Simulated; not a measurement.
Take ZnS in the zinc blende structure (space group F-43m, No. 216; a = 5.443 Å) as the base. Axes: x, y, z lie along the cube axes.

Level of theory: DFT with PBE, PAW potentials and a 420 eV plane-wave cutoff, without spin-orbit coupling.

For the base:

The shortest interatomic distance comes out as 2.357 Å.

Perturbation: a pure shear with ε_xy = ε_yx = 0.0057; the atoms relax in the strained cell.

Question: Predict the new energy relative to the base.

Answer: The energy rises by 0.4 meV/atom.

Question: Predict the new shortest interatomic distance.

Answer: The shortest interatomic distance falls by 0.003 Å, from 2.357 Å to 2.354 Å.

Whether these cells are dynamically stable was not tested.
